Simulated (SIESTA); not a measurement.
## Short convergence ladders for a (111) slab of Pb (cut from a parent of space group no. 225; 4 atoms in the cell)

```
Pb
1.0
    3.48968     0.00000     0.00000
    1.74484     3.02215     0.00000
    0.00000     0.00000    22.54792
Pb
4
Direct
  0.66667   0.66667   0.31045
  0.00000   0.00000   0.43682
  0.33333   0.33333   0.56318
  0.66667   0.66667   0.68955
```

Base method: SIESTA with GGA PBE, numerical atomic orbitals TZP, PseudoDojo PBE standard norm-conserving potentials (rewritten from UPF to PSML).

Base settings: XC.functional = GGA; XC.authors = PBE; potentials = PseudoDojo PBE standard; PAO.BasisSize = TZP; PAO.EnergyShift = 0.01 Ry; MeshCutoff = 350 Ry; kgrid.MonkhorstPack = 5 5 1; OccupationFunction = MP; OccupationMPOrder = 0; ElectronicTemperature = 0.1 eV.

Core times come from one kind of shared machine, to one figure; runs under 30 s give none.

**The vacuum**

The mesh stays at the base's, so the ladder's end is converged at best in this setting alone.

Only quantities that move along the ladder and can be compared are tabulated; forces are left out, as grid noise moves with the cell.

```csv
vacuum between outermost atoms (Å),free energy less the last step's (meV/atom)
3.0,-41.86
4.0,-18.70
5.0,-13.57
6.0,-3.46
7.0,-0.05
8.0,-0.01
10.0,-0.01
12.0,0.00
14.0,-0.03
17.0,-0.05
20.0,-0.03
25.0,-0.02
30.0,0.00
```

Smallest vacuum between outermost atoms (Å) that holds the free energy within 5 meV/atom of the last step, with all finer ones: 6.0; the step before is off by 14 meV/atom.

**The k-point mesh**

Only quantities that move along the ladder and can be compared are tabulated.

```tsv
kgrid.MonkhorstPack	free energy less the last step's (meV/atom)	largest difference of a force vector from the last step's (eV/Å)	core time / last (rough)
2 2 1	-1131.09	0.611	0.5
3 3 1	135.17	1.004	0.5
4 4 1	88.65	0.364	0.5
5 5 1	27.26	0.150	0.5
6 6 1	20.31	0.172	0.5
7 7 1	-3.46	0.104	0.5
8 8 1	-7.63	0.056	0.5
9 9 1	-0.46	0.096	0.5
11 11 1	-3.38	0.066	0.5
13 13 1	2.59	0.037	0.6
15 15 1	-1.56	0.004	0.6
17 17 1	0.36	0.005	0.7
20 20 1	1.07	0.010	0.7
24 24 1	-0.25	0.014	0.9
28 28 1	0.00	0.000	1
```

Coarsest kgrid.MonkhorstPack that holds the forces within 0.02 eV/Å: not settled: the last two steps still differ by 0.014 eV/Å, over half the tolerance, so the ladder does not show it.

Coarsest kgrid.MonkhorstPack that holds the free energy within 5 meV/atom of the last step, with all finer ones: 9 9 1; the step before is off by 7.6 meV/atom.

**The cutoff of the real-space grid**

The mesh stays at the base's, so the ladder's end is converged at best in this setting alone.

Only quantities that move along the ladder and can be compared are tabulated.

| MeshCutoff | free energy less the last step's (meV/atom) | core time / last (rough) |
|---|---|---|
| 175 Ry (176 Ry used) | -4.06 | – |
| 210 Ry (217 Ry used) | -3.25 | – |
| 245 Ry (254 Ry used) | -2.89 | – |
| 298 Ry (310 Ry used) | -1.80 | 0.3 |
| 350 Ry (356 Ry used) | -0.92 | 0.4 |
| 420 Ry (451 Ry used) | -0.46 | 0.5 |
| 525 Ry (557 Ry used) | -0.05 | 1 |
| 700 Ry (705 Ry used) | 0.00 | 1 |

Coarsest MeshCutoff that holds the free energy within 1 meV/atom of the last step, with all finer ones: 350 Ry (356 Ry used), at about 0.4 of the last step's time; the step before is off by 1.8 meV/atom.

Two neighbours can agree and both be off: 210 Ry and 245 Ry differ by 0.35 meV/atom in the free energy, yet lie about 2.9 meV/atom from the last step.

On the base run: the starting cell has typed, rounded lattice constants, without a prior relaxation at this level. The slab is cut from that crystal, and its faces are unrelaxed. Its lattice was rescaled by up to half a per cent. Values carry the incompleteness of an atom-centred basis. Without a gap this mesh is coarse (it stands for a supercell whose shortest in-plane vector is 17 Å).

Left out of this page: 1 run of the series outside the window shown, repeating another row's setting, or not comparable.
